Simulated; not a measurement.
Given:

```
GeTe
1.0
    2.09351     1.22488     3.68680
   -2.09351     1.22488     3.68680
    0.00000    -2.44976     3.68680
Ge Te
1 1
Cartesian
  0.00000  -0.00137   2.55966
  0.00000   0.00137   8.50073
```

No spin polarisation.

Calculations: r2SCAN (PAW, no SOC). Settings: 10×10×10 k-points, 0.05 eV Fermi–Dirac smearing.

Q: Estimate the pressure (mean of the normal stresses, compression positive).

A: -0.55 GPa.

Q: What is the computed space group?

A: Cm (No. 8).

The cells carry an imposed strain or load. Whether these cells are dynamically stable was not tested. The cell was made from GeTe (space group R3m, No. 160; layered) by this change: uniaxial strain ε_yy = +1.34 %. No dispersion term is included, though the crystal is made of layers, chains or molecules, so its spacings can come out too wide.
